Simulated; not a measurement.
TlBr: response to strain

The parent structure is TlBr in the CsCl type structure (space group Pm-3m, No. 221).

```
TlBr
1.0
    4.05322     0.00000     0.00000
    0.00000     4.05322     0.00000
    0.00000     0.00000     4.05322
Tl Br
1 1
Cartesian
  0.00000   0.00000   0.00000
  2.02661   2.02661   2.02661
```

Cartesian axes are those of the cell as printed.

Strains are applied to the cell and any free atomic positions relax; under biaxial strain the out-of-plane vector relaxes too.

All numbers come from plane-wave PAW DFT at the PBE level (unnamed code 420 eV), spin-orbit coupling left out.

Notes on the quantities. energy relative to the base: free energy F.

| biaxial strain, plane normal [001], relaxed out of plane (%) | energy relative to the base (meV/atom) |
|---|---|
| 0 | 0.0 |
| 0.5 | 0.2 |
| 1 | 0.8 |
| 1.5 | 1.9 |
| 2 | ? |
| 2.5 | 5.1 |
| 3 | 7.2 |

Task: Fit ΔE = Aε² + Bε³ (ε in %) to the rows shown and predict the withheld row.

Result: Least squares on the printed values gives A = 0.874 and B = -0.024 meV/atom (largest residual 0.0 meV/atom); this predicts 3.3 meV/atom, and the run gives 3.3 meV/atom, in agreement.

Whether these cells are dynamically stable was not tested.
